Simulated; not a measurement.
SiC (wurtzite, P6_3mc), quasi-harmonic approximation with PBE. Another polymorph of this substance is known too; which is more stable was not tested here. Dynamical quadrupoles are not included, which affects long acoustic waves in this non-centrosymmetric crystal.

| T (K) | α_a (10⁻⁶/K) | α_c (10⁻⁶/K) | C_P (J/mol/K) | bulk modulus B_T (GPa) | γ |
|---|---|---|---|---|---|
| 200 | 1.3 | 1.3 | 17.2 | 209 | 0.61 |
| 300 | 2.6 | 2.7 | 27.9 | 208 | 0.75 |
| 400 | 3.6 | 3.6 | 35.0 | 207 | 0.82 |
| 450 | 3.9 | 4.0 | 37.5 | 206 | 0.84 |
| 600 | 4.7 | 4.7 | 42.4 | 204 | 0.87 |
| 650 | 4.8 | 4.9 | 43.5 | 203 | 0.88 |
| 800 | 5.2 | 5.3 | ? | 201 | 0.89 |
| 950 | 5.4 | ? | 47.2 | 199 | 0.90 |

Q: Complete the blanks.

A: 
- 800, C_P (J/mol/K): 45.8
- 950, α_c (10⁻⁶/K): 5.5

The crystal is held in this phase throughout; melting and phase transitions are not modelled.
